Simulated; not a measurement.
Start of a relaxation of Be 2H with hex-E stacking, 11 layers:

```
CELL_PARAMETERS angstrom
      2.26452     0.00000     0.00000
     -1.13226     1.96113     0.00000
      0.00000     0.00000    19.59340
ATOMIC_POSITIONS crystal
  Be 0.00000 0.00000 0.00000
  Be 0.33333 0.66667 0.09091
  Be 0.00000 0.00000 0.18182
  Be 0.33333 0.66667 0.27273
  Be 0.00000 0.00000 0.36364
  Be 0.33333 0.66667 0.45455
  Be 0.00000 0.00000 0.54545
  Be 0.33333 0.66667 0.63636
  Be 0.00000 0.00000 0.72727
  Be 0.33333 0.66667 0.81818
  Be 0.66667 0.33334 0.90909
```

Method: PBE (plane waves to 420 eV, PAW). No spin–orbit coupling. Its k-point mesh 27×27×4, Fermi–Dirac width 0.1 eV.

Held fixed: cell quantities a, b, gamma; free forces relaxed under 0.01 eV/Å.

**Question.** What does it relax into, and how much energy is released?

**Answer.** The energy falls by 0.014 eV, and the end has space group P-3m1, which the start had and the run cannot lower.

```
CELL_PARAMETERS angstrom
      2.26452     0.00000     0.00000
     -1.13226     1.96113     0.00000
      0.00000     0.00000    19.70161
ATOMIC_POSITIONS crystal
  Be 0.00000 0.00000 0.00193
  Be 0.33333 0.66667 0.09325
  Be 0.00000 0.00000 0.18330
  Be 0.33333 0.66667 0.27359
  Be 0.00000 0.00000 0.36394
  Be 0.33333 0.66667 0.45425
  Be 0.00000 0.00000 0.54459
  Be 0.33333 0.66667 0.63488
  Be 0.00000 0.00000 0.72494
  Be 0.33333 0.66667 0.81625
  Be 0.66667 0.33333 0.90909
```
